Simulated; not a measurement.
Start from RbBr in the rock salt structure (space group Fm-3m, No. 225; a = 7.018 Å).

Structures relaxed with PBE (PAW; 420 eV plane waves; no spin-orbit coupling).

Base:

Simulated powder pattern, Cu Kα1, λ = 1.54056 Å (kinematic, ideal powder, no thermal factors, no anomalous dispersion; the 8 strongest lines at most, above 2 %, up to 2θ = 90°):

| 2θ (°) | I/Imax (%) | hkl |
|---|---|---|
| 25.36 | 100 | (200) |
| 36.17 | 78 | (220) |
| 44.70 | 28 | (222) |
| 52.09 | 13 | (400) |
| 58.80 | 37 | (420) |
| 65.06 | 27 | (422) |
| 82.38 | 18 | (442) |
| 87.93 | 12 | (620) |

Modification: every lattice vector is shortened by 1.50 %, atoms relaxed at fixed cell.

After the change:

Simulated powder pattern, Cu Kα1, λ = 1.54056 Å (kinematic, ideal powder, no thermal factors, no anomalous dispersion; the 8 strongest lines at most, above 2 %, up to 2θ = 90°):

```
2θ (°)  I/Imax (%)    hkl
------  ----------  -----
25.76          100  (200)
36.74           77  (220)
45.41           28  (222)
52.94           13  (400)
59.78           36  (420)
66.17           27  (422)
83.92           18  (442)
89.62           12  (620)
```

The indices refer to the base's conventional cell; one index is shown for lines that coincide.

The cells carry an imposed strain or load. Stability against distortions was not tested.
